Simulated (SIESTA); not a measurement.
A self-consistent single point of BaMg₂Sb₂ (P-3m1, 5 atoms in the cell) with SIESTA.

Level of theory: GGA PBEsol, numerical atomic orbitals DZP, PseudoDojo PBEsol standard norm-conserving potentials (rewritten from UPF to PSML) (SIESTA).

The change in words: the bulk crystal; kgrid.MonkhorstPack: 6 6 1 → 11 11 6. The reference is a (001) slab one formula unit thick, cut from this crystal and set in vacuum. Reference geometry:
```
CELL_PARAMETERS angstrom
      4.78414     0.00000     0.00000
     -2.39207     4.14319     0.00000
      0.00000     0.00000    20.16310
ATOMIC_POSITIONS crystal
  Ba 0.00000 0.00000 0.50000
  Mg 0.66667 0.33333 0.65283
  Mg 0.33333 0.66667 0.34717
  Sb 0.66667 0.33333 0.39065
  Sb 0.33333 0.66667 0.60935
```

Reference input (self-consistent single point, DFT, GGA PBEsol, numerical atomic orbitals DZP, PseudoDojo PBEsol standard norm-conserving potentials (rewritten from UPF to PSML)): XC.functional = GGA; XC.authors = PBEsol; potentials = PseudoDojo PBEsol standard; PAO.BasisSize = DZP; PAO.EnergyShift = 0.01 Ry; MeshCutoff = 400 Ry; kgrid.MonkhorstPack = 6 6 1; OccupationFunction = FD; ElectronicTemperature = 50 meV; MaxSCFIterations = 150; SCF.Mixer.Method = Broyden; SCF.Mixer.Weight = 0.25. This run's input differs from it in these lines:

```diff
@@ -1,3 +1,3 @@
 # files in the folder: Ba.psml Mg.psml Sb.psml (PseudoDojo PBEsol standard)
-SystemName  BaMg2Sb2
+SystemName  Ba(MgSb)2
 SystemLabel bamg2sb2
@@ -15,3 +15,3 @@
     -2.392072000    4.143191000    0.000000000
-     0.000000000    0.000000000   20.163103000
+     0.000000000    0.000000000    8.181282000
 %endblock LatticeVectors
@@ -19,7 +19,7 @@
 %block AtomicCoordinatesAndAtomicSpecies
-     0.000000000    0.000000000   10.081491011  1
-     2.392074392    1.381062286   13.163098695  2
-    -0.000002392    2.762128714    7.000004305  2
-     2.392074392    1.381062286    7.876696024  3
-    -0.000002392    2.762128714   12.286306161  3
+     0.000000000    0.000000000    0.000000000  1
+     2.392074392    1.381062286    3.081561678  2
+    -0.000002392    2.762128714    5.099720322  2
+     2.392074392    1.381062286    5.976508314  3
+    -0.000002392    2.762128714    2.204773686  3
 %endblock AtomicCoordinatesAndAtomicSpecies
@@ -32,5 +32,5 @@
 %block kgrid.MonkhorstPack
-    6   0   0  0.0
-    0   6   0  0.0
-    0   0   1  0.0
+   11   0   0  0.0
+    0  11   0  0.0
+    0   0   6  0.0
 %endblock kgrid.MonkhorstPack
```

Output (repeated stretches shortened):

```
        iscf     Eharris(eV)        E_KS(eV)     FreeEng(eV)     dDmax    Ef(eV) dHmax(eV)
   scf:    1    -8922.212241    -8926.318224    -8926.318224  1.657210 -3.503595  5.409404
   scf:    2    -8927.012142    -8926.735812    -8926.735812  0.044298 -3.463478  3.067840
   scf:    3    -8926.990834    -8926.873051    -8926.873051  0.057382 -3.393327  1.503734
   scf:    4    -8926.925886    -8926.903425    -8926.903425  0.044443 -3.355739  0.338368
   scf:    5    -8926.908364    -8926.906524    -8926.906524  0.008905 -3.374333  0.028998
   [... 6 lines left out ...]
   scf:   12    -8926.906552    -8926.906552    -8926.906552  0.000020 -3.374058  0.000114
   scf:   13    -8926.906552    -8926.906552    -8926.906552  0.000014 -3.374052  0.000095
   scf:   14    -8926.906552    -8926.906552    -8926.906552  0.000010 -3.374051  0.000078
   scf:   15    -8926.906552    -8926.906552    -8926.906552  0.000007 -3.374050  0.000063
SCF Convergence by DM+H criterion
max |DM_out - DM_in|         :     0.0000072829
max |H_out - H_in|      (eV) :     0.0000625217
SCF cycle converged after 15 iterations

Using DM_out to compute the final energy and forces

siesta: E_KS(eV) =            -8926.9066

siesta: E_KS - E_eggbox =     -8926.9066

siesta: Atomic forces (eV/Ang):
     1   -0.000000    0.000000   -0.000000
     2    0.000084   -0.000050   -0.061154
     3   -0.000084    0.000050    0.061154
     4    0.000010   -0.000006    0.235428
     5   -0.000010    0.000006   -0.235428
   Tot   -0.000000    0.000000    0.000000
   Max    0.235428
   Res    0.088819    sqrt( Sum f_i^2 / 3N )
   Max    0.235428    constrained

Stress tensor Voigt[x,y,z,yz,xz,xy] (kbar):       -3.33       -3.08       -7.58       -0.00        0.00        0.21
   [... lines left out ...]
siesta: FreeEng =     -8926.906552
   [... lines left out ...]
siesta:    -0.002076    0.000134    0.000000
siesta:     0.000134   -0.001921   -0.000000
siesta:     0.000000   -0.000000   -0.004732

siesta: Cell volume =        162.166282 Ang**3

siesta: Pressure (static):
siesta:                Solid            Molecule  Units
siesta:           0.00003169          0.00000904  Ry/Bohr**3
siesta:           0.00290963          0.00083008  eV/Ang**3
siesta:           4.66173330          1.32994274  kBar
```

The run converged in 15 iterations. Against the reference slab the free energy drops by 387 meV/atom, the largest force goes from 0.579 to 0.235 eV/Å and the gap on the mesh goes from 1.134 to 1.347 eV. The energy drop comes mainly from closing the slab's two surfaces, not from the denser mesh. The 11 × 11 mesh misses the zone-edge point M, which the 6 × 6 mesh holds, so the bulk gap may be read too wide.

The starting cell comes from a database of computed structures (which also holds hypothetical and non-ambient phases and stackings), without a prior relaxation at this level. Its lattice was rescaled by up to half a per cent. Spin-orbit coupling is off. Values carry the incompleteness of an atom-centred basis. The basis of the alkali or alkaline-earth atoms may lack their empty d shell, which can raise the gap.

Cost on one core of a shared machine: roughly 80 s.
